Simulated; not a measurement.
Results of HSE06 (PAW) for rock-salt LaN.

Settings: plane-wave cutoff 460 eV, 8×8×8 k mesh, Fermi–Dirac smearing 0.01 eV, scalar-relativistic PAW data made under PBE.

Properties against volume:

```tsv
V (Å³/atom)	P (GPa)	direct gap at Γ (eV)	smallest gap on the k mesh (eV)
17.554	7.74	4.234	0.400
18.197	2.14	4.154	0.635
18.478	-0.01	4.119	0.728
18.940	-3.17	4.062	0.862
19.402	-5.95	4.005	0.926
```

The fundamental gap (0.73 eV at the equilibrium volume, on the SCF mesh) lies elsewhere than Γ–Γ.

Spin–orbit coupling is not included.
